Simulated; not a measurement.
The parent structure is BP in the zinc blende structure (space group F-43m, No. 216; a = 4.5202 Å). Axes: x, y, z lie along the cube axes.

Perturbation: uniaxial strain ε_yy = −0.89 %, all other strain components held at zero, atoms relaxed at fixed cell.

Levels (PAW): PBEsol (420 eV, spin-orbit coupling left out); r2SCAN (500 eV, no spin-orbit coupling).

The geometry is relaxed with PBEsol.

| Quantity | Result |
|---|---|
| PBEsol smallest direct gap | 3.30 eV |
| PBEsol hole mass | 0.35 mₑ along y, 0.24 mₑ across (at Γ) |
| PBEsol lowest conduction level above the VBM at special points | M 1.06 eV; X 1.16 eV; S₀ 1.85 eV; S 1.85 eV |

Predict the smallest direct gap, hole mass and lowest conduction level above the VBM at special points from r2SCAN.

The smallest direct gap rises by 0.23 eV, from 3.30 eV to 3.53 eV; the hole mass changes from 0.35 mₑ along y, 0.24 mₑ across (at Γ) to 0.33 mₑ along y, 0.23 mₑ across (at Γ); the lowest conduction level above the VBM at special points changes from M 1.06 eV; X 1.16 eV; S₀ 1.85 eV; S 1.85 eV to M 1.33 eV; X 1.43 eV; S₀ 2.19 eV; S 2.19 eV.

Single points use the geometry relaxed with PBEsol. Masses are band curvatures over ±0.01 Å⁻¹ around the edge. No phonon test of stability was made. Labels are those of the standard path for the cell's own space group.
